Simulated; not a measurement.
A one-dimensional BaTiO3 body, 45 atoms a period, off equilibrium:

```xyz
45
Lattice="21.0000 0.0000 0.0000 0.0000 21.0000 0.0000 0.0000 0.0000 4.0400" Properties=species:S:1:pos:R:3 pbc="T T T"
Ba     5.5000     5.5000     0.0000
Ti     7.5000     7.5000     2.1200
O      7.5000     7.5000     3.9400
O      5.5000     7.5000     1.9200
O      7.5000     5.5000     1.9200
Ba     5.5000     9.5000     0.0000
Ti     7.5000    11.5000     2.1200
O      7.5000    11.5000     3.9400
O      5.5000    11.5000     1.9200
O      7.5000     9.5000     1.9200
Ba     5.5000    13.5000     0.0000
Ti     7.5000    15.5000     2.1200
O      7.5000    15.5000     3.9400
O      5.5000    15.5000     1.9200
O      7.5000    13.5000     1.9200
Ba     9.5000     5.5000     0.0000
Ti    11.5000     7.5000     2.1200
O     11.5000     7.5000     3.9400
O      9.5000     7.5000     1.9200
O     11.5000     5.5000     1.9200
Ba     9.5000     9.5000     0.0000
Ti    11.5000    11.5000     2.1200
O     11.5000    11.5000     3.9400
O      9.5000    11.5000     1.9200
O     11.5000     9.5000     1.9200
Ba     9.5000    13.5000     0.0000
Ti    11.5000    15.5000     2.1200
O     11.5000    15.5000     3.9400
O      9.5000    15.5000     1.9200
O     11.5000    13.5000     1.9200
Ba    13.5000     5.5000     0.0000
Ti    15.5000     7.5000     2.1200
O     15.5000     7.5000     3.9400
O     13.5000     7.5000     1.9200
O     15.5000     5.5000     1.9200
Ba    13.5000     9.5000     0.0000
Ti    15.5000    11.5000     2.1200
O     15.5000    11.5000     3.9400
O     13.5000    11.5000     1.9200
O     15.5000     9.5000     1.9200
Ba    13.5000    13.5000     0.0000
Ti    15.5000    15.5000     2.1200
O     15.5000    15.5000     3.9400
O     13.5000    15.5000     1.9200
O     15.5000    13.5000     1.9200
```

Level of theory: PBE (plane waves to 420 eV, PAW). Mesh 1×1×8. No spin polarisation, so a magnetic state wasn't tested. Isolated but for its images some 11 Å away. A hypothetical model. Fermi–Dirac width 0.02 eV.

Q: What forces act on the atoms (eV/Å, in the order given)?

A: 
```tsv
atom	Fx	Fy	Fz
Ba1	1.606	1.606	0.216
Ti2	-0.034	-0.034	-0.926
O3	-0.366	-0.366	0.211
O4	-0.251	-0.917	0.049
O5	-0.917	-0.251	0.049
Ba6	0.353	0.680	0.156
Ti7	-1.327	0.749	-0.731
O8	-0.053	-0.277	0.021
O9	0.652	-0.506	0.161
O10	-0.250	-0.533	0.233
Ba11	0.033	1.355	0.152
Ti12	-2.969	-1.728	-0.114
O13	0.278	0.243	-0.478
O14	2.741	-0.649	0.185
O15	0.147	0.004	0.391
Ba16	0.680	0.353	0.156
Ti17	0.749	-1.327	-0.731
O18	-0.277	-0.053	0.021
O19	-0.533	-0.250	0.233
O20	-0.506	0.652	0.161
Ba21	0.226	0.226	0.136
Ti22	-0.574	-0.574	-0.445
O23	0.084	0.084	-0.222
O24	0.558	-0.135	0.282
O25	-0.135	0.558	0.282
Ba26	-0.283	0.787	0.106
Ti27	-1.876	-2.447	0.202
O28	0.345	0.615	-0.784
O29	1.678	0.590	0.214
O30	0.238	1.030	0.433
Ba31	1.355	0.033	0.152
Ti32	-1.728	-2.969	-0.114
O33	0.243	0.278	-0.478
O34	0.004	0.147	0.391
O35	-0.649	2.741	0.185
Ba36	0.787	-0.283	0.106
Ti37	-2.447	-1.876	0.202
O38	0.615	0.345	-0.784
O39	1.030	0.238	0.433
O40	0.590	1.678	0.214
Ba41	0.255	0.255	0.093
Ti42	-4.419	-4.419	-0.033
O43	1.402	1.402	-0.699
O44	2.187	0.760	0.356
O45	0.760	2.187	0.356
```
